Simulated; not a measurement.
**C, response to strain**

Take C in the diamond structure (space group Fd-3m, No. 227; a = 3.560 Å) as the base. Axes: x, y, z lie along the cube axes.

Strains are applied to the cell and any free atomic positions relax; under biaxial strain the out-of-plane vector relaxes too.

The values are results of plane-wave PAW DFT at the r2SCAN level (unnamed code 500 eV), no SOC, not measurements.

Notes on the quantities. pressure: mean of the normal stresses, compression positive.

```tsv
change	pressure	band gap	volume per atom	electron mass
base	0.1 kbar	4.36 eV	5.64 Å³	1.8 mₑ along k, 0.28 mₑ across (off the special points)
biaxial strain +0.50 %, plane normal [001], relaxed out of plane	-39.4 kbar	(withheld)	5.69 Å³	1.6 mₑ along k, 0.27 mₑ across (off the special points)
biaxial strain +1.00 %, plane normal [001], relaxed out of plane	-77.4 kbar	4.00 eV	(withheld)	1.5 mₑ along k, 0.28 mₑ across (off the special points)
biaxial strain +1.50 %, plane normal [001], relaxed out of plane	-113.9 kbar	3.82 eV	5.79 Å³	1.3 mₑ along k, 0.27 mₑ across (off the special points)
biaxial strain +2.00 %, plane normal [001], relaxed out of plane	(withheld)	3.65 eV	5.84 Å³	1.4 mₑ along k, 0.28 mₑ across (off the special points)
biaxial strain +2.50 %, plane normal [001], relaxed out of plane	-182.8 kbar	3.48 eV	5.90 Å³	1.4 mₑ along k, 0.28 mₑ across (off the special points)
biaxial strain +3.00 %, plane normal [001], relaxed out of plane	-215.2 kbar	3.31 eV	(withheld)	1.4 mₑ along k, 0.28 mₑ across (off the special points)
```

Task: Complete the table.

Result: 
- biaxial strain +0.50 %, plane normal [001], relaxed out of plane, band gap: 4.18 eV
- biaxial strain +1.00 %, plane normal [001], relaxed out of plane, volume per atom: 5.74 Å³
- biaxial strain +2.00 %, plane normal [001], relaxed out of plane, pressure: -149.0 kbar
- biaxial strain +3.00 %, plane normal [001], relaxed out of plane, volume per atom: 5.95 Å³

Masses are band curvatures over ±0.01 Å⁻¹ around the edge, which is taken at the nearest sampled k-point rather than at the exact minimum. The mass along k is therefore rough, and its changes from row to row should not be read as an effect of strain. Along k means along the line from Γ to the band edge. Whether these cells are dynamically stable was not tested. k-point labels follow each cell's own Brillouin zone.
